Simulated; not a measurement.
Input:

End structure of the (0001) surface of Ti3Al in its 1x1 cell (cut with top plane Al + 3 Ti, bottom plane Al + 3 Ti), outermost plane spacing 2.33 Å in the ideal cut:

```
CELL_PARAMETERS angstrom
      5.75552     0.00000     0.00000
     -2.87776     4.98443     0.00000
      0.00000     0.00000    28.00000
ATOMIC_POSITIONS crystal
  Al 0.66667 0.33333 0.28995
  Ti 0.17358 0.82642 0.29566
  Ti 0.17358 0.34715 0.29566
  Ti 0.65285 0.82642 0.29566
  Al 0.33333 0.66667 0.37651
  Ti 0.33811 0.16906 0.37366
  Ti 0.83094 0.66189 0.37366
  Ti 0.83094 0.16906 0.37366
  Al 0.66667 0.33333 0.45785
  Ti 0.16944 0.83056 0.45923
  Ti 0.16944 0.33889 0.45923
  Ti 0.66111 0.83056 0.45923
  Al 0.33333 0.66667 0.54215
  Ti 0.33889 0.16944 0.54077
  Ti 0.83056 0.66111 0.54077
  Ti 0.83056 0.16944 0.54077
  Al 0.66667 0.33333 0.62349
  Ti 0.16906 0.83094 0.62634
  Ti 0.16906 0.33811 0.62634
  Ti 0.66189 0.83094 0.62634
  Al 0.33333 0.66667 0.71005
  Ti 0.34715 0.17358 0.70434
  Ti 0.82642 0.65285 0.70434
  Ti 0.82642 0.17358 0.70434
```

Slab: 24 atoms, Al6Ti18, 11.6 Å thick at the start; k 8x8x1, smearing 0.1 eV, dipole-corrected; all atoms relaxed; held to the start's symmetry, so lower structures may exist; no spin, no spin-orbit, no U.

### Question
Estimate the work function of the top face that PBE returns for this input.

### Answer
4.30 eV

### Question
Give the surface energy (mean of both faces) at the level PBE.

### Answer
1.97 J/m²
